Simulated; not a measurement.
# The (111) surface of rutile SnO2 in its 1x1 cell (cut with top plane Sn, bottom plane Sn), relaxed from an ideal cut (the real face may reconstruct), outermost plane spacing 0.91 Å in the ideal cut, with 1 Sn a cell over the bulk's ratio

All values below come from PBE (plane waves to 420 eV, PAW).

Set-up: 31 atoms, O20Sn11, 11.7 Å thick at the start; mesh 5x5x1; 0.025 eV smearing; dipole correction on; all atoms relaxed; symmetry of the start imposed; no spin, no spin-orbit, no U.

```json
{
  "ionisation potential (bulk valence edge below the top vacuum level)": "6.04 eV",
  "electron affinity (the ionisation potential less the bulk band gap)": "5.36 eV",
  "energy_released_by_relaxation": "1.26 eV",
  "cost": "around 6 core-minutes (rough)"
}
```
